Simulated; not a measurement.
## A computed series for SrO: response to strain

Take SrO in the rock salt structure (space group Fm-3m, No. 225) as the base.

```yaml
crystal:
  lattice:
    - [0.00000, 2.59746, 2.59746]
    - [2.59746, 0.00000, 2.59746]
    - [2.59746, 2.59746, 0.00000]
  atoms:
    - { symbol: Sr, position: [0.00000, 0.00000, 0.00000] }
    - { symbol: O, position: [0.50000, 0.50000, 0.50000] }
```

Cartesian axes are those of the cell as printed.

Strains are applied to the cell and any free atomic positions relax; under biaxial strain the out-of-plane vector relaxes too.

The values are results of an electronic-structure code, PBE, PAW, cutoff 420 eV, no SOC, not measurements.

Notes on the quantities. energy relative to the base: free energy F; in-plane stress: mean in-plane stress (compression positive).

```tsv
change	out-of-plane strain	energy relative to the base	gap character	electron mass	in-plane stress
base	–	0 meV/atom	–	1.2 mₑ along k, 0.41 mₑ across (at X)	–
biaxial strain −3.00 %, plane normal [001], relaxed out of plane	+1.91 %	+20 meV/atom	indirect, Γ → X	–	+6.6 GPa
biaxial strain −2.00 %, plane normal [001], relaxed out of plane	+1.24 %	+8.6 meV/atom	indirect, Γ → X	–	+4.1 GPa
biaxial strain −1.50 %, plane normal [001], relaxed out of plane	+0.92 %	+4.7 meV/atom	indirect, Γ → X	1.2 mₑ along k, 0.40 mₑ across (at X)	+3.0 GPa
biaxial strain −1.00 %, plane normal [001], relaxed out of plane	+0.60 %	+2.1 meV/atom	indirect, Γ → X	1.2 mₑ along k, 0.40 mₑ across (at X)	+1.9 GPa
biaxial strain +0.50 %, plane normal [001], relaxed out of plane	-0.28 %	+0.5 meV/atom	indirect, Γ → M	1.2 mₑ along k, 0.41 mₑ across (at X)	-0.9 GPa
biaxial strain +1.00 %, plane normal [001], relaxed out of plane	?	?	indirect, Γ → M	1.2 mₑ along k, 0.41 mₑ across (at X)	?
biaxial strain +1.50 %, plane normal [001], relaxed out of plane	-0.84 %	+4.1 meV/atom	indirect, Γ → M	1.2 mₑ along k, 0.41 mₑ across (at X)	-2.4 GPa
biaxial strain +2.00 %, plane normal [001], relaxed out of plane	-1.10 %	+7.2 meV/atom	indirect, Γ → M	1.2 mₑ along k, 0.42 mₑ across (at X)	-3.1 GPa
biaxial strain +2.50 %, plane normal [001], relaxed out of plane	-1.36 %	+11 meV/atom	indirect, Γ → M	1.2 mₑ along k, 0.42 mₑ across (at X)	-3.8 GPa
```

Problem. Complete the table.

Solution. 
- biaxial strain +1.00 %, plane normal [001], relaxed out of plane, out-of-plane strain: -0.56 %
- biaxial strain +1.00 %, plane normal [001], relaxed out of plane, energy relative to the base: +1.9 meV/atom
- biaxial strain +1.00 %, plane normal [001], relaxed out of plane, in-plane stress: -1.7 GPa

Masses are band curvatures over ±0.01 Å⁻¹ around the edge. Along k means along the line from Γ to the band edge. Stability against distortions was not tested. k-point labels of the gap follow each cell's own Brillouin zone. The mass column keeps the base's label X: the strained cells' M is the base's X point along [001].
